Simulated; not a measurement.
# ZrC, response to strain

Base system: ZrC in the rock salt structure (space group Fm-3m, No. 225; a = 4.709 Å; relaxed with 0.1 eV smearing). Axes: x, y, z lie along the cube axes.

Strains are applied to the cell and any free atomic positions relax.

Computed with DFT with PBE, PAW potentials and a 420 eV plane-wave cutoff, spin-orbit coupling left out.

Candidates:
(a) tensor shear ε_xy = +1.71 %
(b) tensor shear ε_xy = +1.43 %
(c) tensor shear ε_xy = +0.57 %
(d) tensor shear ε_xy = +1.14 %

Notes on the quantities. energy relative to the base: free energy F.

Problem. Order them by energy relative to the base, lowest first.

Solution. (c) tensor shear ε_xy = +0.57 % (+0.8 meV/atom), (d) tensor shear ε_xy = +1.14 % (+3.2 meV/atom), (b) tensor shear ε_xy = +1.43 % (+5.1 meV/atom), (a) tensor shear ε_xy = +1.71 % (+7.3 meV/atom)

Stability against distortions was not tested. The final runs are not spin-polarised.
